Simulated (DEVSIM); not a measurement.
Device: TiN/SiO2/n-Ge capacitor, at 300 K.

```
layer (left to right)  material  thickness (nm)  Nd (cm⁻³)
---------------------  --------  --------------  ---------
1                          SiO2            8.60          -
2                            Ge            1500     1.6e17
```

Metal gate on the left, work function 4.7 eV. Fixed charge at the semiconductor interface 0 cm⁻² (in units of +e); no interface traps.

This is a model device: material constants are rounded textbook-type values typed into the input, and sizes, dopings and lifetimes were drawn at random. Values at 300 K.

| parameter | SiO2 | Ge |
|---|---|---|
| gap (eV) | 9 | 0.664 |
| affinity (eV) | 0.9 | 4 |
| permittivity | 3.9 | 16 |
| Nc (cm⁻³) | - | 1.04e19 |
| Nv (cm⁻³) | - | 6e18 |

Simulated with DEVSIM: 1D Poisson equation in equilibrium, Boltzmann statistics, complete ionisation; no quantum confinement or tunnelling. Metal contacts follow the ideal Schottky-Mott rule: no Fermi-level pinning, no interface dipoles.

Task: Tabulate band edges, carrier densities and field at 0.1 V on the gate.

Result: Energies count from the Fermi level of the right contact; mesh points crowd at the junctions.

```json
[
 {"x (μm)": "0.000", "Ec (eV)": "3.700", "Ev (eV)": "-5.300", "n (cm⁻³)": "< 1e2", "p (cm⁻³)": "< 1e2", "field (V/cm)": "-330000"},
 {"x (μm)": "0.001086", "Ec (eV)": "3.664", "Ev (eV)": "-5.336", "n (cm⁻³)": "< 1e2", "p (cm⁻³)": "< 1e2", "field (V/cm)": "-330000"},
 {"x (μm)": "0.003016", "Ec (eV)": "3.600", "Ev (eV)": "-5.400", "n (cm⁻³)": "< 1e2", "p (cm⁻³)": "< 1e2", "field (V/cm)": "-330000"},
 {"x (μm)": "0.005699", "Ec (eV)": "3.511", "Ev (eV)": "-5.489", "n (cm⁻³)": "< 1e2", "p (cm⁻³)": "< 1e2", "field (V/cm)": "-330000"},
 {"x (μm)": "0.007941", "Ec (eV)": "3.436", "Ev (eV)": "-5.564", "n (cm⁻³)": "< 1e2", "p (cm⁻³)": "< 1e2", "field (V/cm)": "-330000"},
 {"x (μm)": "0.008961", "Ec (eV)": "0.312", "Ev (eV)": "-0.352", "n (cm⁻³)": "6.0e13", "p (cm⁻³)": "7.3e12", "field (V/cm)": "-80000"},
 {"x (μm)": "0.01054", "Ec (eV)": "0.299", "Ev (eV)": "-0.365", "n (cm⁻³)": "9.7e13", "p (cm⁻³)": "4.5e12", "field (V/cm)": "-77000"},
 {"x (μm)": "0.01544", "Ec (eV)": "0.264", "Ev (eV)": "-0.400", "n (cm⁻³)": "3.9e14", "p (cm⁻³)": "1.1e12", "field (V/cm)": "-69000"},
 {"x (μm)": "0.02428", "Ec (eV)": "0.210", "Ev (eV)": "-0.454", "n (cm⁻³)": "3.1e15", "p (cm⁻³)": "1.4e11", "field (V/cm)": "-53000"},
 {"x (μm)": "0.04173", "Ec (eV)": "0.144", "Ev (eV)": "-0.520", "n (cm⁻³)": "4.0e16", "p (cm⁻³)": "1.1e10", "field (V/cm)": "-24000"},
 {"x (μm)": "0.07724", "Ec (eV)": "0.110", "Ev (eV)": "-0.554", "n (cm⁻³)": "1.5e17", "p (cm⁻³)": "3.0e9", "field (V/cm)": "-1900"},
 {"x (μm)": "0.1937", "Ec (eV)": "0.108", "Ev (eV)": "-0.556", "n (cm⁻³)": "1.6e17", "p (cm⁻³)": "2.7e9", "field (V/cm)": "≈ 0"},
 {"x (μm)": "0.3866", "Ec (eV)": "0.108", "Ev (eV)": "-0.556", "n (cm⁻³)": "1.6e17", "p (cm⁻³)": "2.7e9", "field (V/cm)": "≈ 0"},
 {"x (μm)": "0.7586", "Ec (eV)": "0.108", "Ev (eV)": "-0.556", "n (cm⁻³)": "1.6e17", "p (cm⁻³)": "2.7e9", "field (V/cm)": "≈ 0"},
 {"x (μm)": "1.228", "Ec (eV)": "0.108", "Ev (eV)": "-0.556", "n (cm⁻³)": "1.6e17", "p (cm⁻³)": "2.7e9", "field (V/cm)": "≈ 0"},
 {"x (μm)": "1.371", "Ec (eV)": "0.108", "Ev (eV)": "-0.556", "n (cm⁻³)": "1.6e17", "p (cm⁻³)": "2.7e9", "field (V/cm)": "≈ 0"},
 {"x (μm)": "1.442", "Ec (eV)": "0.108", "Ev (eV)": "-0.556", "n (cm⁻³)": "1.6e17", "p (cm⁻³)": "2.7e9", "field (V/cm)": "≈ 0"},
 {"x (μm)": "1.478", "Ec (eV)": "0.108", "Ev (eV)": "-0.556", "n (cm⁻³)": "1.6e17", "p (cm⁻³)": "2.7e9", "field (V/cm)": "≈ 0"},
 {"x (μm)": "1.497", "Ec (eV)": "0.108", "Ev (eV)": "-0.556", "n (cm⁻³)": "1.6e17", "p (cm⁻³)": "2.7e9", "field (V/cm)": "≈ 0"},
 {"x (μm)": "1.504", "Ec (eV)": "0.108", "Ev (eV)": "-0.556", "n (cm⁻³)": "1.6e17", "p (cm⁻³)": "2.7e9", "field (V/cm)": "≈ 0"},
 {"x (μm)": "1.507", "Ec (eV)": "0.108", "Ev (eV)": "-0.556", "n (cm⁻³)": "1.6e17", "p (cm⁻³)": "2.7e9", "field (V/cm)": "≈ 0"},
 {"x (μm)": "1.509", "Ec (eV)": "0.108", "Ev (eV)": "-0.556", "n (cm⁻³)": "1.6e17", "p (cm⁻³)": "2.7e9", "field (V/cm)": "≈ 0"}
]
```
